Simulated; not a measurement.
**Ca2RuO4: response to strain**

The reference is Ca2RuO4 (space group Cmce, No. 64; ferromagnetic; a cell from a computed database, its experimental status unchecked).

```
Ca2RuO4
1.0
    6.20796    -2.61750     0.00000
    6.20796     2.61750     0.00000
    0.00000     0.00000     5.23535
Ca Ru O
4 2 8
Direct
  0.65346   0.65346   0.00000
  0.34654   0.34654   0.00000
  0.84654   0.84654   0.50000
  0.15346   0.15346   0.50000
  0.00000   0.00000   0.00000
  0.50000   0.50000   0.50000
  0.33416   0.33416   0.50000
  0.66584   0.66584   0.50000
  0.16584   0.16584   0.00000
  0.83416   0.83416   0.00000
  0.18434   0.81566   0.68434
  0.81566   0.18434   0.31566
  0.31566   0.68434   0.18434
  0.68434   0.31566   0.81566
```

Cartesian axes are those of the cell as printed.

Strains are applied to the cell and any free atomic positions relax; under biaxial strain the out-of-plane vector relaxes too; under stress the whole cell relaxes.

All numbers come from PBEsol, without spin-orbit coupling.

```csv
variant,volume per atom,largest site moment
base,12.15 Å³,0.57 μB
"biaxial strain −1.22 %, plane normal [001], relaxed out of plane",12.03 Å³,0.56 μB
isotropic strain +1.22 %,12.60 Å³,0.62 μB
"uniaxial stress, 0.5 GPa compression along x",12.14 Å³,0.57 μB
```

The magnetic state is the one reached from the starting moments; the real material's order can differ, and small cells can't hold many antiferromagnetic ones. Without a gap, meshes like the base's 8×8×7 leave anisotropic stresses uncertain by several tenths of a GPa, and small strain energies with them. Stability under load was not tested beyond the relaxation. No Hubbard U is applied, and correlation can decide whether such a compound is a metal.
